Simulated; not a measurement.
Consider interstitial H in zinc-blende InP, charge state +1. Level of theory: PBE, PAW (plane waves to 420 eV).

Cell of 64 host sites held at the relaxed PBE lattice; one k-point at (0.250, 0.250, 0.250); Fermi-Dirac width 0.05 eV, spin-restricted; finite-size errors left in. Static, classical nuclei. PBE gaps are too small, and in this host the defect's levels may merge with the bands. The charge state is imposed; whether it is stable for some Fermi level was not computed. Sites that were not tried may lie lower.

Barriers: single points on a 2×2×2 k-point mesh shifted by half a step at the bands' geometries.

The step: a concerted move, in which H travels most. Atoms about the jump, Cartesian Å from the middle of the jump, before and after:

```csv
atom,x0,y0,z0,x1,y1,z1
H1,-0.80,0.22,-0.19,0.80,-0.22,0.19
P2,0.02,1.04,-1.03,-0.02,0.63,-0.63
In3,-2.07,-1.06,1.02,-1.81,-0.75,0.73
In4,1.37,2.38,0.73,1.34,2.41,0.74
P5,-0.18,-2.23,2.22,-0.24,-2.19,2.18
In6,1.35,-0.73,-2.38,1.33,-0.75,-2.42
P7,2.77,0.80,2.18,2.78,0.82,2.18
P8,2.77,-2.19,-0.81,2.78,-2.19,-0.84
In9,1.28,-0.67,3.68,1.27,-0.69,3.64
In10,1.28,-3.70,0.65,1.27,-3.65,0.67
In11,4.25,-0.70,0.68,4.24,-0.69,0.67
```

**Question.** Give the saddle-point geometry and the barrier.

**Answer.** 
| atom | x | y | z |
|---|---|---|---|
| H1 | 0.34 | -0.21 | 0.20 |
| P2 | -0.07 | 0.77 | -0.77 |
| In3 | -1.90 | -0.78 | 0.75 |
| In4 | 1.36 | 2.38 | 0.70 |
| P5 | -0.24 | -2.18 | 2.16 |
| In6 | 1.35 | -0.71 | -2.40 |
| P7 | 2.78 | 0.81 | 2.16 |
| P8 | 2.78 | -2.18 | -0.83 |
| In9 | 1.27 | -0.68 | 3.63 |
| In10 | 1.27 | -3.65 | 0.66 |
| In11 | 4.25 | -0.69 | 0.66 |
It lies 0.29 eV above the start and 0.030 eV above the end. The saddle point's order was not checked, and it lies on a symmetry element of the cell, where a band can be held.
